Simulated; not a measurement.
How far to go with the SCF threshold: HfB₂ (P6mm, 3 atoms in the cell)

```xyz
3
Lattice="1.5747 -2.7275 0.0000 1.5747 2.7275 0.0000 0.0000 0.0000 3.4904" Properties=species:S:1:pos:R:3 pbc="T T T"
Hf     0.0000     0.0000     0.0500
B      1.5747     0.9092     1.7452
B      1.5747    -0.9092     1.7452
```

Level of theory: PBE, PAW files (plane waves).

Base settings: basis.ecutwfc = 420 eV; kpoints.mp_grid.grid = 12 12 10; hamiltonian.xc = pbe; hamiltonian.pseudopotentials = {kind: paw} (the program's default PAW files); scf.occupations.method = gaussian; scf.occupations.width = 0.1 eV.

The mesh stays at the base's, so the ladder's end is converged at best in this setting alone.

Only quantities that move along the ladder and can be compared are tabulated.

The count of work is k-points × plane waves × bands × iterations; it is no time. 

The starting cell has typed, rounded lattice constants, without a prior relaxation at this level. Its lattice was rescaled by up to half a per cent. One atom was moved a little off its site on purpose. The program's pressure includes its estimate of the finite-basis (Pulay) stress.

Steps (scf.convergence.dr2_threshold): 0.1 eV; 0.01 eV; 0.001 eV; 0.0001 eV; 1e-05 eV; 1e-06 eV; 1e-07 eV; 1e-08 eV; 1e-10 eV; 1e-12 eV.

### Question
What is the coarsest scf.convergence.dr2_threshold that holds the pressure within 0.05 GPa of the last step, with all finer ones?

### Answer
0.01 eV; the step before is off by 0.19 GPa.

### Question
What is the coarsest scf.convergence.dr2_threshold that holds the forces within 0.005 eV/Å of the last step, with all finer ones?

### Answer
0.0001 eV; the step before is off by 0.008 eV/Å.

```tsv
scf.convergence.dr2_threshold	pressure (GPa)	largest difference of a force vector from the last step's (eV/Å)	count of work / last
0.1 eV	-0.42	0.002	0.36
0.01 eV	-0.60	0.021	0.45
0.001 eV	-0.63	0.008	0.55
0.0001 eV	-0.61	0.002	0.64
1e-05 eV	-0.61	0.002	0.64
1e-06 eV	-0.61	0.002	0.64
1e-07 eV	-0.61	0.000	0.73
1e-08 eV	-0.61	0.000	0.82
1e-10 eV	-0.61	0.000	0.91
1e-12 eV	-0.61	0.000	1.0
```

Keys are those of the program.
